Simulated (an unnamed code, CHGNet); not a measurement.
For AlB2-type AlB₂, the machine-learned potential CHGNet-r²SCAN (trained on r²SCAN data) gives:

```
Quantity                          Value
------------------------------  -------
equilibrium lattice constant a  3.001 Å
c axis length                   3.331 Å
```

### Question
What does Hartree–Fock (PAW; the unnamed code) give for the same quantities?

### Answer

- lattice constant a: 3.016 Å (rises by 0.5 %)
- lattice parameter c: 3.318 Å (drops by 0.4 %)

For comparison: lattice constant a 3.006 Å (measured, 300 K, no zero-point or thermal correction, Al-deficient sample, Al0.89B2; as tabulated in Loa et al. (2002), arXiv:cond-mat/0206051); lattice parameter c 3.255 Å (measured, 300 K, no zero-point or thermal correction, Al-deficient sample, Al0.89B2; as tabulated in Loa et al. (2002), arXiv:cond-mat/0206051).

Changes are worked out from the printed values.

Unless a cell is named, each level is at its own relaxed cell (CHGNet-r²SCAN 8.66, Hartree–Fock 8.71 Å³/atom).

The unnamed code's density-functional and Hartree–Fock values are scalar-relativistic unless marked +SOC, with PAW data made under PBE.
